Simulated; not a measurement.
Adsorption energy and surface dipole of H on the 1x1 (001) surface of TiAl3 (cut with top plane 2 Al), one in a 1x1 cell, started at the site 'top Al', worked from the runs' numbers; total energies count from the potentials' own zero.

Method: PBE (plane waves to 420 eV, PAW).

Slab: 11 atoms, 8.4 Å thick at the start under the adsorbate (thin: gaps and levels are the slab's own); k 8x8x1, smearing 0.1 eV, dipole-corrected; 4 atoms held, the rest relaxed; symmetry of the start imposed; no spin, no spin-orbit, no U, no dispersion correction. At the end it is bonded to Al. In PBE it is, or lies within 0.03 eV of, the lowest of the starts that converged.

| quantity | value |
|---|---|
| slab with the adsorbate | -9316.061 eV |
| clean slab, same cell and mesh | -9300.237 eV |
| reference, ½ H2(g) | -15.872 eV |
| area of the cell | 14.79 Å² |
| change of the step from the bottom to the top vacuum level | 0.895 eV |

### Question
What is the adsorption energy against this reference?

### Answer
E(slab + adsorbate) − E(slab) − E(reference) = 0.05 eV, so in this state the adsorbate is less stable than in the reference, at a coverage of 6.76 a nm².

### Question
What dipole does adsorption add to the slab along the outward normal (Helmholtz relation, ε₀ = 0.005526 e/(V·Å))?

### Answer
p = −ε₀·A·ΔV = -0.073 e·Å = -0.35 D; its negative end points to the vacuum, which raises the vacuum level.
